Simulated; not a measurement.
Symmetric slabs, relaxed from ideal cuts in 1x1 cells, of elemental solids: surface energy (J/m²) by functional, in the program (plane waves, PAW). All structures are PBE's; the other columns are single points with references at the same level. No spin-orbit coupling, Hubbard U or dispersion. The rows are a random draw from the class, without slabs that broke up, higher cuts of a face and adsorbates that left their site.

| system | PBE (J/m²) | r2SCAN (J/m²) |
|---|---|---|
| hcp Zr (31-43), ideal cut with outer spacing 0.12 Å | 1.69 | 1.83 |
| hcp Ti (30-32), ideal cut with outer spacing 0.80 Å | 1.98 | 2.18 |
| beta tin (321), ideal cut with outer spacing 0.37 Å | 0.42 | 0.48 |
| hcp Ti (31-41), ideal cut with outer spacing 0.12 Å | 2.00 | ? |
| fcc Sr (320), ideal cut with outer spacing 0.84 Å | 0.42 | 0.46 |
| bcc Nb (311), ideal cut with outer spacing 0.50 Å | 2.41 | 2.55 |
| hcp Sc (31-42), ideal cut with outer spacing 0.25 Å | 1.30 | 1.39 |
| fcc La (310), ideal cut with outer spacing 0.84 Å | 0.83 | 0.85 |

### Question
Fit a straight line y = a·x + b by least squares to the 7 complete rows (x: PBE (J/m²); y: r2SCAN (J/m²)).

### Answer
the means are x̄ = 1.2929 and ȳ = 1.3914; Σ(x − x̄)² = 3.6159 and Σ(x − x̄)(y − ȳ) = 3.8695, so a = 1.070 and b = ȳ − a·x̄ = 0.008. The largest residual is 0.053.

### Question
What does the line predict for the withheld row, hcp Ti (31-41), ideal cut with outer spacing 0.12 Å, and what did the calculation give?

### Answer
the line gives 2.15; the calculation gave 2.18, a miss of 0.03, of the size of the fitted rows' scatter and rounding.

The program is an electronic-structure code.
